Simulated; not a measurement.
InP under load (space group R3m), r2SCAN with spin-orbit coupling, rigid bands. Condition of this run: uniaxial stress along [111] of 3 GPa (compression positive) (the target of the relaxation). Band gap 1.01 eV, N_c = 6.64e17 cm⁻³ and N_v = 8.68e18 cm⁻³ at 300 K, direction-averaged conductivity masses of 0.0940 mₑ (electrons) and 0.312 mₑ (holes). Under this stress holes are much lighter along [111] than across it, so results from their average mass are only rough for any one direction. Take k_BT = 0.02585 eV.

Q: Find the intrinsic carrier density and the intrinsic Fermi level.

A: n_i = √(N_c N_v) exp(−E_g/2k_BT) = 2.40e18 × exp(−19.53) = 7.9e9 cm⁻³. The level lies (k_BT/2) ln(N_v/N_c) = 33 meV from mid-gap (positive towards the conduction band). Each 0.1 eV added to the gap lowers n_i by a factor of 6.9.

Q: What thermal injection velocity √(2k_BT/πm) limits a ballistic channel?

A: 1.75e7 cm/s for electrons and 9.63e6 cm/s for holes, a ratio of √(m_h/m_e) = 1.82, for dilute carriers.

Q: A film of it is 5 nm thick. Estimate the confinement energies in an infinite well.

A: ħ²π²/(2m t²) = 0.376 eV·nm²/(m/mₑ × t²) gives 160 meV for electrons and 48.2 meV for holes, so the gap would widen to about 1.22 eV. Finite barriers and nonparabolic bands lower this, and with several valleys or bands the heaviest mass along the normal sets the lowest level, not this average.

Rigid bands with the computed gap; masses take one relaxation time for all states. Geometry: cell and atoms relaxed with PBEsol.
